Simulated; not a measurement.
Pb: response to strain

Start from Pb in the fcc (Cu type) structure (space group Fm-3m, No. 225; relaxed with 0.1 eV smearing).

```
Pb
1.0
    0.00000     2.46707     2.46707
    2.46707     0.00000     2.46707
    2.46707     2.46707     0.00000
Pb
1
Direct
  0.00000   0.00000   0.00000
```

Cartesian axes are those of the cell as printed.

Strains are applied to the cell and any free atomic positions relax; under biaxial strain the out-of-plane vector relaxes too.

Computed with plane-wave PAW DFT at the PBEsol level (unnamed code 420 eV), without spin-orbit coupling.

Notes on the quantities. energy relative to the base: free energy F.

```csv
"biaxial strain, plane normal [001], relaxed out of plane (%)",energy relative to the base (meV/atom)
0,0.0
0.5,?
1,0.7
1.5,1.4
2,2.4
2.5,3.6
3,4.9
```

**Question.** Fit ΔE = Aε² + Bε³ (ε in %) to the rows shown and predict the withheld row.

**Answer.** Least squares on the printed values gives A = 0.719 and B = -0.058 meV/atom (largest residual 0.0 meV/atom); this predicts 0.2 meV/atom, and the run gives 0.2 meV/atom, in agreement.

Stability against distortions was not tested.
